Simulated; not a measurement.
Consider a 48-atom cell of (Hf,Si)O2 started in the tetragonal zirconia type structure, site fractions Hf 0.812, Si 0.188, short-range order -0.09 among the nearest mixed sites of the first mixed sublattice (0 is random, a negative value favours unlike neighbours), space group P1 at the end. Its start:

```xyz
48
Lattice="6.8484 0.0016 -0.0027 0.0020 7.7194 0.1138 -0.0044 0.1557 10.5091" Properties=species:S:1:pos:R:3 pbc="T T T"
Si     1.7186     2.6157     3.2268
Hf     1.7099     1.9507     8.2249
Si     1.7206     6.4099     3.2400
Si     1.7201     6.3430     7.7782
Hf     5.1431     1.3525     2.3956
Hf     5.1405     2.6199     7.8269
Hf     5.1459     5.2045     2.3975
Hf     5.1437     6.4590     7.7571
Hf     0.0438    -0.5514     0.0949
Hf     0.0033     0.6764     5.3723
Hf    -0.0146     3.2503     0.1908
Hf     0.0017     4.5544     5.4269
Hf     3.3982    -0.5553     0.0974
Hf     3.4360     0.6781     5.3707
Hf     3.4518     3.2504     0.1840
Hf     3.4403     4.5543     5.4225
O      1.7193    -0.7050     1.6135
O      1.7198     0.2077     6.9418
O      1.7178     3.1967     1.7065
O      1.7207     5.0558     6.7185
O      5.1378    -0.5699     1.7092
O      5.1435     0.6821     6.8984
O      5.1446     3.2871     1.7109
O      5.1472     4.4551     6.9122
O      1.7188    -0.1939     4.3874
O      1.7182     0.4390     9.7036
O      1.7193     3.7189     4.4817
O      1.7103     3.6116     9.5851
O      5.1434     0.5377     4.3047
O      5.1386    -0.3747     9.5427
O      5.1460     4.2096     4.3177
O      5.1415     3.8998     9.5643
O     -0.2385     1.3327     0.9421
O      0.1467     2.5200     6.3939
O     -0.2163     5.2250     0.8776
O     -0.3486     6.4518     6.0718
O      3.6793     1.3364     0.9353
O      3.3038     2.5242     6.3806
O      3.6567     5.2213     0.8768
O      3.7905     6.4517     6.0701
O      0.2963     1.8236     3.5547
O     -0.1581     2.0280     8.9479
O      0.2880     5.6197     3.5373
O      0.3178     6.2806     8.6469
O      3.1403     1.8217     3.5501
O      3.5825     2.0447     8.9364
O      3.1526     5.6184     3.5357
O      3.1213     6.2774     8.6470
```

Calculation: PBE (plane waves to 420 eV, PAW). No spin–orbit coupling; PBE gaps are too small against experiment. Its k-point mesh 3×3×2, Fermi–Dirac width 0.01 eV.

### Question
Predict the alloy's volume, bond lengths and gap.

### Answer
| Property | Value |
|---|---|
| volume per atom | 11.64 Å³ |
| Hf–O bonds (within 1.22 times the sum of covalent radii) | 2.189 Å on average, from 2.005 to 2.936 (93) |
| O–Si bonds (within 1.22 times the sum of covalent radii) | 1.668 Å on average, from 1.628 to 1.743 (12) |
| PBE gap over the mesh and listed points off it | 3.94 eV |
